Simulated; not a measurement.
A calculation on Si (R-3, No. 148, 8 atoms in the primitive rhombohedral cell, a and c given for the hexagonal cell, which is three times as large; start mp-571520; another form than the element's usual one) returned lattice constant a 9.317 Å, lattice parameter c 5.577 Å, cohesive energy 5.17 eV/atom.

**Question.** Which level of theory produced these numbers?
A) r²SCAN+rVV10
B) LDA
C) PBEsol
D) PBE

**Answer.** B, LDA

The others give: PBEsol 9.364 Å, 5.604 Å, 4.82 eV/atom; PBE 9.444 Å, 5.663 Å, 4.40 eV/atom; r²SCAN+rVV10 9.414 Å, 5.650 Å, 4.64 eV/atom.

Unless a cell is named, each level is at its own relaxed cell (LDA 17.47, PBE 18.22, PBEsol 17.73, r²SCAN+rVV10 18.07 Å³/atom).

Caveats: the relaxation could not lower the start's symmetry, so the cell can be a saddle point above a distorted one (PBEsol, PBE, r²SCAN+rVV10, LDA). The program's density-functional and Hartree–Fock values are scalar-relativistic unless marked +SOC, with PAW data made under PBE.

A start named mp-… is a Materials Project structure, which need not be a measured phase.
